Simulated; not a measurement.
System: SnS (F-43m, No. 216; start mp-10013; another space group than a measured phase of this formula). Method: HSE06 form with 20 % exact exchange (PAW).

Output (set-up and result lines):

```
WARN output.stress: scf.exx.energy_threshold = 1e-6 eV is looser than the 2e-8 eV advised for a stress under a hybrid functional (1e-8 eV for each atom of the …
Crystal: 2 atoms, lattice volume = 66.106 Å³
Basis set: ecut = 460 eV, 1459 PW (Γ), exchange–correlation on 64×64×64 points (8 copies of the dense FFT grid, shifted against one another)
Bands: 14, of which v1, the nominal top of the filled ones, is band 10 counted from 1 (9 counted from 0)
Symmetry: 24 space group operations
Space group: F-43m (ITA 216), of the structure as read, at distance tolerance 4.0e-5 Å
k-points: 29 of 512 (time reversal used)
SCF iter   1: F=—  HF=-6926.607171 eV  |F-HF|=—  |Δ(HF+E_count)|=         —  Δρ=2.17e-3  dr2=7.73e-3
SCF iter   2: F=—  HF=-6926.608260 eV  |F-HF|=—  |Δ(HF+E_count)|=   1.09e-3  Δρ=1.38e-3  dr2=2.02e-3
  ...
SCF 1 converged in 9 iterations: F = -6926.608619 eV  dr2 = 1.18e-10
Crystal: 2 atoms, lattice volume = 66.106 Å³
Initial density: handed on by an earlier stage of this run
Functional: x = pbe(κ = 0.804, μ = 0.2195149727645171) + 0.2 (exact − pbe) at short range (hse, ω = 0.20786987370883472 Å⁻¹), c = pbe(β = 0.06672455060314922)
Crystal: 2 atoms, lattice volume = 66.106 Å³
SCF iter   4: F=—  HF=-6930.128864 eV  |F-HF|=—  |Δ(HF+E_count)|=   3.78e-9  Δρ=1.37e-6  dr2=2.00e-9
SCF iter   5: F=-6930.128864 eV  HF=-6930.128864 eV  |F-HF|=8.91e-11  |Δ(HF+E_count)|=  3.37e-10  Δρ=3.54e-7  dr2=1.77e-10
SCF 3 converged in 5 iterations: F = -6930.128864 eV  dr2 = 1.77e-10
Free energy (F): -6930.128864 eV
Internal energy: -6930.128864 eV  (E = F + TS)
E sigma→0 (E₀):  -6930.128864 eV
Fermi energy:    5.458613 eV
--- Stress (GPa, compression-positive) ---
        1.519501       0.000000      -0.000000
        0.000000       1.519501       0.000000
       -0.000000       0.000000       1.519501
  P = ⅓ Tr σ = 1.5195 GPa (15.195 kbar)
```

Task: Write an input file that produces this run.

Result: One answer among several that fit: 
Input:
```yaml
crystal:
  lattice:
    - [0.0, 3.2092563843, 3.2092563843]
    - [3.2092563843, 0.0, 3.2092563843]
    - [3.2092563843, 3.2092563843, 0.0]
  atoms:
    - { symbol: Sn, position: [0.0, 0.0, 0.0] }
    - { symbol: S, position: [0.25, 0.25, 0.25] }
basis:
  ecutwfc: 460
  ecutrho_ratio: 4
  xc_grid: 2
kpoints:
  mp_grid: { grid: [8, 8, 8] }
hamiltonian:
  xc: { preset: hse06, exx: 0.2 }
  dispersion: none
  pseudopotentials: { kind: paw }
scf:
  occupations: { method: fermi_dirac, width: 0.01 }
  convergence: { dr2_threshold: 0.0000000002 }
output:
  forces: true
  stress: true
  eigenvalues: true
```

The PAW data were made under PBE.

Note: cell and atoms aren't relaxed at this level (pressure 1.5 GPa).

Computing time: around 4 core-minutes (rough).

A start named mp-… is a Materials Project structure, which can be a computed phase never made.
